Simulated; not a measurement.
**C on the 1x1 (111) surface of fcc Ag, one in a 1x1 cell, started at the site 'bridge Ag-Ag (span 2.9 Å)'**

Method: PBE (plane waves to 420 eV, PAW).

Set-up: 5 atoms, 7.1 Å thick at the start under the adsorbate (thin: gaps and levels are the slab's own); mesh 12x12x1; 0.1 eV smearing; dipole correction on; 2 atoms held, the rest relaxed; start symmetry kept, larger cells not searched; spin-polarised, no spin-orbit, no U, no dispersion correction. The starting moment vanished. At the end it is bonded to 3 Ag. In PBE it is, or lies within 0.03 eV of, the lowest of the starts that converged.

The adsorption energy against an atom of graphite is 5.06 eV, the work function of the top face is 6.62 eV and the change of the work function is 2.18 eV. The change of the step from the bottom to the top vacuum level, against the clean slab is 2.17 eV and the energy released by relaxation is 0.32 eV. The height of the binding atom over the mean of the host atoms within 0.3 Å of the top one is 1.333 Å. The magnetic moment of the cell comes out as 0.00 μB and the shortest distances from the binding atom to the Ag atoms of the first, second and third layers are 2.15 Å (three Ag atoms), 4.11 Å and 6.13 Å. The largest move of a host atom is 0.07 Å and the note comes out as in the relaxation the adsorbate left its starting site by 0.8 Å. The cost comes out as about 12 core-minutes (a rough figure).

A negative adsorption energy means that the adsorbate is more stable on the surface than in its reference.
